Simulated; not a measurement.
Take a 16-atom supercell of ZnO in the wurtzite structure (space group P6_3mc, No. 186; a = 3.2796 Å, c = 5.2933 Å) at its relaxed geometry as the base.

The values are results of PBE, no spin-orbit coupling, not measurements.

Base values:

```
Item        Value
--------  -------
Pressure  0.0 GPa
```

Now apply this change: one H atom is added in an open site, starting 2.01 Å from the nearest host atom, atoms relaxed at fixed cell, starting from a slightly rattled geometry. The H atom stays in the open channel and forms no O–H bond.

### Question
Predict the new largest displacement of a host atom from its site in the perfect cell and pressure.

### Answer
The largest displacement of a host atom from its site in the perfect cell comes out as 0.06 Å; the pressure goes from zero to 1.5 GPa.

The H atom ends beside three Zn atoms, 1.96 Å from each. This is a local minimum: interstitial hydrogen in ZnO is more stable bonded to an O atom, where the displacements and pressure will differ. Perfect ZnO is non-magnetic; the moment here comes from the odd electron that H brings. The cell is small, so the values are those of an ordered compound at a high defect concentration; dilute-limit values will differ. The mesh was chosen for an insulator and is coarse for the gapless case. The defect cell is spin-polarised and ends with 1.0 μB.
